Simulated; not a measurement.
Cell and atoms of molten Ge$_{14}$Sb$_{28}$Te$_{56}$: The frame is taken from the liquid, at a set temperature of 1100 K (mean kinetic temperature of the stretch 1082 K), run with the CHGNet potential and a short-range wall. The volume is set by the preparation, not predicted. It is a model cell: composition and starting density were chosen by hand, and all elements were melted together. Levels lie close to the Fermi energy in this frame, and no moments were tried. The stretch lasted under a few ps.

```
GeSb2Te4
1.0
   14.81447     0.00000     0.00000
    0.00000    14.81447     0.00000
    0.00000     0.00000    14.81447
Ge Sb Te
14 28 56
Direct
  0.07602   0.48872   0.25302
  0.27286   0.61600   0.53878
  0.31860   0.43710   0.15870
  0.60153   0.06445   0.70081
  0.81840   0.35596   0.15341
  0.50849   0.35613   0.69414
  0.21309   0.53162   0.88361
  0.52445   0.01799   0.26615
  0.56603   0.80150   0.48206
  0.20161   0.26341   0.19684
  0.91235   0.99235   0.99883
  0.95243   0.46877   0.61082
  0.48177   0.81945   0.23744
  0.90755   0.79873   0.87353
  0.67771   0.53609   0.50907
  0.55494   0.62437   0.62589
  0.80665   0.65354   0.09423
  0.09631   0.99982   0.14636
  0.01089   0.64348   0.53290
  0.49509   0.45564   0.33962
  0.34478   0.78852   0.67940
  0.97091   0.24215   0.45579
  0.43482   0.14135   0.70983
  0.25394   0.35805   0.65413
  0.79173   0.12628   0.61018
  0.84678   0.73588   0.43464
  0.29154   0.19594   0.87244
  0.35909   0.04430   0.30102
  0.21861   0.67333   0.35355
  0.52368   0.36973   0.89567
  0.74930   0.26749   0.38733
  0.03176   0.24766   0.26792
  0.17534   0.75733   0.98497
  0.54723   0.06914   0.99475
  0.77053   0.30043   0.82793
  0.73136   0.92045   0.29509
  0.44808   0.62498   0.88724
  0.36396   0.22420   0.52536
  0.49114   0.36619   0.51046
  0.90304   0.46320   0.79283
  0.02698   0.09054   0.75745
  0.08565   0.16674   0.58338
  0.17631   0.78029   0.55608
  0.46947   0.00435   0.44887
  0.59218   0.18193   0.83620
  0.95913   0.02203   0.58769
  0.71216   0.22136   0.19032
  0.21474   0.13247   0.07020
  0.94163   0.60183   0.24499
  0.67779   0.51348   0.27566
  0.31059   0.01335   0.96325
  0.15657   0.55636   0.10956
  0.13902   0.06467   0.33681
  0.32317   0.83050   0.35552
  0.36549   0.68964   0.20003
  0.93656   0.13195   0.13552
  0.66734   0.31618   0.56943
  0.47837   0.62575   0.44519
  0.59639   0.74755   0.10020
  0.66775   0.00945   0.12939
  0.30178   0.38583   0.93433
  0.59459   0.77167   0.77379
  0.07813   0.88256   0.86530
  0.08636   0.79885   0.21853
  0.54099   0.91562   0.88299
  0.09598   0.20202   0.89712
  0.83983   0.12555   0.86385
  0.82839   0.09172   0.34497
  0.37405   0.91116   0.12445
  0.55217   0.18764   0.36541
  0.07969   0.42230   0.88170
  0.00417   0.85506   0.38022
  0.53811   0.38496   0.14760
  0.51097   0.56535   0.04709
  0.77196   0.42940   0.96718
  0.35067   0.23758   0.31048
  0.28053   0.98653   0.73119
  0.74870   0.65794   0.90799
  0.47800   0.91391   0.64209
  0.87759   0.83811   0.10647
  0.36449   0.79370   0.92692
  0.36256   0.54351   0.69847
  0.72151   0.71743   0.58311
  0.47291   0.22275   0.05941
  0.68611   0.72406   0.33634
  0.61365   0.52547   0.82896
  0.12490   0.49912   0.63032
  0.89404   0.48061   0.45363
  0.14313   0.32746   0.41409
  0.99187   0.36761   0.11610
  0.78953   0.97310   0.76728
  0.18360   0.67590   0.79955
  0.91744   0.26389   0.67758
  0.30898   0.49875   0.32191
  0.97352   0.66052   0.96517
  0.25082   0.05429   0.51738
  0.96771   0.64739   0.75526
  0.72830   0.97935   0.47631
```

All values below come from PBE-D3(BJ), scalar-relativistic without spin-orbit coupling, PAW (unnamed code default set, large-core Te) (plane waves to 420 eV). Sampling: the zone centre alone; Fermi-Dirac width 0.1 eV; no spin polarisation. One k-point is coarse where levels lie close to the Fermi energy, as here: forces can move by some tenths of an eV/Å on a denser mesh.

What static pressure (without the ions' kinetic part) does the frame have on this sampling and cutoff?

0.35 GPa

Predict the force on each atom.


```json
[
 {"atom": "Ge1", "Fx": "-0.06", "Fy": "-0.45", "Fz": "0.11"},
 {"atom": "Ge2", "Fx": "-0.18", "Fy": "-0.08", "Fz": "-0.07"},
 {"atom": "Ge3", "Fx": "-0.64", "Fy": "-0.25", "Fz": "-1.29"},
 {"atom": "Ge4", "Fx": "0.54", "Fy": "-0.49", "Fz": "-0.53"},
 {"atom": "Ge5", "Fx": "-0.50", "Fy": "1.15", "Fz": "-0.46"},
 {"atom": "Ge6", "Fx": "-0.25", "Fy": "0.08", "Fz": "0.64"},
 {"atom": "Ge7", "Fx": "0.40", "Fy": "-0.13", "Fz": "0.76"},
 {"atom": "Ge8", "Fx": "2.32", "Fy": "-0.14", "Fz": "-0.39"},
 {"atom": "Ge9", "Fx": "0.20", "Fy": "0.03", "Fz": "0.09"},
 {"atom": "Ge10", "Fx": "0.57", "Fy": "0.69", "Fz": "0.14"},
 {"atom": "Ge11", "Fx": "0.24", "Fy": "-0.25", "Fz": "0.15"},
 {"atom": "Ge12", "Fx": "-0.33", "Fy": "-0.59", "Fz": "0.97"},
 {"atom": "Ge13", "Fx": "1.05", "Fy": "-0.15", "Fz": "0.12"},
 {"atom": "Ge14", "Fx": "-0.20", "Fy": "0.40", "Fz": "-0.26"},
 {"atom": "Sb15", "Fx": "0.64", "Fy": "-0.59", "Fz": "-0.59"},
 {"atom": "Sb16", "Fx": "-1.39", "Fy": "-0.51", "Fz": "1.10"},
 {"atom": "Sb17", "Fx": "-0.25", "Fy": "0.09", "Fz": "0.34"},
 {"atom": "Sb18", "Fx": "-0.56", "Fy": "0.10", "Fz": "0.41"},
 {"atom": "Sb19", "Fx": "-0.28", "Fy": "0.22", "Fz": "-0.08"},
 {"atom": "Sb20", "Fx": "1.08", "Fy": "-0.04", "Fz": "-0.83"},
 {"atom": "Sb21", "Fx": "-0.73", "Fy": "0.02", "Fz": "0.56"},
 {"atom": "Sb22", "Fx": "-0.74", "Fy": "0.60", "Fz": "-0.22"},
 {"atom": "Sb23", "Fx": "-1.10", "Fy": "0.55", "Fz": "-0.32"},
 {"atom": "Sb24", "Fx": "0.75", "Fy": "-0.69", "Fz": "0.10"},
 {"atom": "Sb25", "Fx": "-0.22", "Fy": "-0.09", "Fz": "-0.15"},
 {"atom": "Sb26", "Fx": "1.30", "Fy": "0.01", "Fz": "-0.34"},
 {"atom": "Sb27", "Fx": "0.10", "Fy": "-0.02", "Fz": "-0.71"},
 {"atom": "Sb28", "Fx": "-2.52", "Fy": "0.18", "Fz": "-0.83"},
 {"atom": "Sb29", "Fx": "-0.82", "Fy": "0.32", "Fz": "-0.41"},
 {"atom": "Sb30", "Fx": "-0.67", "Fy": "0.23", "Fz": "0.19"},
 {"atom": "Sb31", "Fx": "-0.35", "Fy": "-0.02", "Fz": "-0.30"},
 {"atom": "Sb32", "Fx": "0.39", "Fy": "-0.56", "Fz": "0.02"},
 {"atom": "Sb33", "Fx": "-0.28", "Fy": "-0.17", "Fz": "-0.23"},
 {"atom": "Sb34", "Fx": "0.35", "Fy": "-0.21", "Fz": "0.13"},
 {"atom": "Sb35", "Fx": "-0.38", "Fy": "0.20", "Fz": "-0.48"},
 {"atom": "Sb36", "Fx": "0.01", "Fy": "-0.50", "Fz": "-0.45"},
 {"atom": "Sb37", "Fx": "-0.24", "Fy": "0.23", "Fz": "-1.12"},
 {"atom": "Sb38", "Fx": "-0.80", "Fy": "-0.38", "Fz": "0.46"},
 {"atom": "Sb39", "Fx": "0.33", "Fy": "0.56", "Fz": "0.25"},
 {"atom": "Sb40", "Fx": "0.14", "Fy": "0.55", "Fz": "0.09"},
 {"atom": "Sb41", "Fx": "0.39", "Fy": "-0.22", "Fz": "0.74"},
 {"atom": "Sb42", "Fx": "1.57", "Fy": "-0.29", "Fz": "0.33"},
 {"atom": "Te43", "Fx": "0.30", "Fy": "-0.16", "Fz": "0.27"},
 {"atom": "Te44", "Fx": "0.21", "Fy": "-0.13", "Fz": "1.02"},
 {"atom": "Te45", "Fx": "0.47", "Fy": "0.38", "Fz": "0.42"},
 {"atom": "Te46", "Fx": "-0.44", "Fy": "-1.02", "Fz": "-0.75"},
 {"atom": "Te47", "Fx": "-0.05", "Fy": "-0.29", "Fz": "-0.29"},
 {"atom": "Te48", "Fx": "-0.25", "Fy": "0.59", "Fz": "0.73"},
 {"atom": "Te49", "Fx": "-0.49", "Fy": "0.74", "Fz": "0.54"},
 {"atom": "Te50", "Fx": "0.17", "Fy": "-0.34", "Fz": "-0.20"},
 {"atom": "Te51", "Fx": "0.41", "Fy": "-0.59", "Fz": "-1.32"},
 {"atom": "Te52", "Fx": "0.90", "Fy": "0.05", "Fz": "-0.52"},
 {"atom": "Te53", "Fx": "-0.21", "Fy": "-0.21", "Fz": "-0.45"},
 {"atom": "Te54", "Fx": "0.28", "Fy": "0.25", "Fz": "0.66"},
 {"atom": "Te55", "Fx": "-0.39", "Fy": "-0.44", "Fz": "-0.36"},
 {"atom": "Te56", "Fx": "0.02", "Fy": "-1.09", "Fz": "-0.37"},
 {"atom": "Te57", "Fx": "0.32", "Fy": "0.24", "Fz": "0.54"},
 {"atom": "Te58", "Fx": "-0.23", "Fy": "0.73", "Fz": "0.29"},
 {"atom": "Te59", "Fx": "0.16", "Fy": "-0.11", "Fz": "-0.21"},
 {"atom": "Te60", "Fx": "0.15", "Fy": "-0.12", "Fz": "-0.31"},
 {"atom": "Te61", "Fx": "0.72", "Fy": "-0.56", "Fz": "0.13"},
 {"atom": "Te62", "Fx": "0.31", "Fy": "-0.16", "Fz": "0.14"},
 {"atom": "Te63", "Fx": "-0.15", "Fy": "0.59", "Fz": "0.07"},
 {"atom": "Te64", "Fx": "-0.11", "Fy": "-0.25", "Fz": "0.37"},
 {"atom": "Te65", "Fx": "-0.18", "Fy": "-0.43", "Fz": "-0.21"},
 {"atom": "Te66", "Fx": "-0.07", "Fy": "0.37", "Fz": "0.32"},
 {"atom": "Te67", "Fx": "0.52", "Fy": "-0.69", "Fz": "0.93"},
 {"atom": "Te68", "Fx": "0.21", "Fy": "-0.25", "Fz": "0.15"},
 {"atom": "Te69", "Fx": "-0.54", "Fy": "-0.06", "Fz": "-0.36"},
 {"atom": "Te70", "Fx": "0.81", "Fy": "-0.36", "Fz": "-0.11"},
 {"atom": "Te71", "Fx": "-0.81", "Fy": "-0.56", "Fz": "-0.03"},
 {"atom": "Te72", "Fx": "-0.17", "Fy": "0.29", "Fz": "-0.11"},
 {"atom": "Te73", "Fx": "0.43", "Fy": "-0.36", "Fz": "0.45"},
 {"atom": "Te74", "Fx": "0.24", "Fy": "0.63", "Fz": "1.46"},
 {"atom": "Te75", "Fx": "0.25", "Fy": "-0.19", "Fz": "1.56"},
 {"atom": "Te76", "Fx": "-0.17", "Fy": "0.45", "Fz": "-0.12"},
 {"atom": "Te77", "Fx": "-0.30", "Fy": "0.29", "Fz": "0.14"},
 {"atom": "Te78", "Fx": "-0.25", "Fy": "0.42", "Fz": "-0.63"},
 {"atom": "Te79", "Fx": "0.93", "Fy": "-0.58", "Fz": "-0.68"},
 {"atom": "Te80", "Fx": "-0.15", "Fy": "0.39", "Fz": "0.20"},
 {"atom": "Te81", "Fx": "0.01", "Fy": "0.91", "Fz": "0.18"},
 {"atom": "Te82", "Fx": "0.12", "Fy": "-0.56", "Fz": "-0.08"},
 {"atom": "Te83", "Fx": "0.10", "Fy": "0.49", "Fz": "0.57"},
 {"atom": "Te84", "Fx": "-1.18", "Fy": "0.67", "Fz": "0.61"},
 {"atom": "Te85", "Fx": "-0.29", "Fy": "0.18", "Fz": "-0.86"},
 {"atom": "Te86", "Fx": "0.21", "Fy": "-0.10", "Fz": "-1.06"},
 {"atom": "Te87", "Fx": "0.71", "Fy": "-0.03", "Fz": "-0.29"},
 {"atom": "Te88", "Fx": "-0.39", "Fy": "-0.05", "Fz": "-0.98"},
 {"atom": "Te89", "Fx": "-0.02", "Fy": "0.53", "Fz": "0.25"},
 {"atom": "Te90", "Fx": "0.51", "Fy": "0.43", "Fz": "-0.06"},
 {"atom": "Te91", "Fx": "-0.48", "Fy": "-0.34", "Fz": "-0.32"},
 {"atom": "Te92", "Fx": "-0.12", "Fy": "1.40", "Fz": "-0.35"},
 {"atom": "Te93", "Fx": "0.27", "Fy": "0.50", "Fz": "-0.20"},
 {"atom": "Te94", "Fx": "-0.62", "Fy": "-0.38", "Fz": "0.98"},
 {"atom": "Te95", "Fx": "0.39", "Fy": "-0.69", "Fz": "0.58"},
 {"atom": "Te96", "Fx": "-0.69", "Fy": "-0.18", "Fz": "0.16"},
 {"atom": "Te97", "Fx": "-0.11", "Fy": "0.49", "Fz": "-0.57"},
 {"atom": "Te98", "Fx": "-0.14", "Fy": "-0.12", "Fz": "0.50"}
]
```
(forces in eV/Å)
